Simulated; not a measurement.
# ZnS, response to strain

Start from ZnS in the zinc blende structure (space group F-43m, No. 216; a = 5.297 Å). Axes: x, y, z lie along the cube axes.

Strains are applied to the cell and any free atomic positions relax.

Level of theory: LDA (PAW, spin-orbit coupling left out).

Candidates:
(a) tensor shear ε_xy = +0.86 %
(b) tensor shear ε_xy = +1.71 %
(c) tensor shear ε_xy = +0.29 %
(d) tensor shear ε_xy = +1.43 %

Notes on the quantities. energy relative to the base: free energy F.

**Question.** Order them by energy relative to the base, lowest first.

**Answer.** (c) tensor shear ε_xy = +0.29 % (+0.1 meV/atom), (a) tensor shear ε_xy = +0.86 % (+0.9 meV/atom), (d) tensor shear ε_xy = +1.43 % (+2.5 meV/atom), (b) tensor shear ε_xy = +1.71 % (+3.5 meV/atom)

Stability against distortions was not tested.
